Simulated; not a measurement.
System: LiAlO2 (R-3m, No. 166, 4 atoms in the cell; start mp-8001; another space group than a measured phase of this formula). Method: PBEsol (PAW).

Numerical settings: plane-wave cutoff 520 eV, 14×14×14 k mesh, Fermi–Dirac smearing 0.01 eV, scalar-relativistic PAW data made under PBE.

Cell (relaxed at this level):

```
AlLiO2
1.0
    1.40087     0.80879     4.72842
   -1.40087     0.80879     4.72842
    0.00000    -1.61758     4.72842
Li Al O
1 1 2
Direct
  0.00000   0.00000   0.00000
  0.50000   0.50000   0.50000
  0.23881   0.23881   0.23881
  0.76119   0.76119   0.76119
```

Problem. What does this level give for the band gap and smallest direct gap on the k points sampled?

Solution. 
- band gap = 6.38 eV (indirect)
- smallest direct gap on the k points sampled = 6.50 eV

Computed values are for the static lattice.

A start named mp-… is a Materials Project structure, which need not be a measured phase.
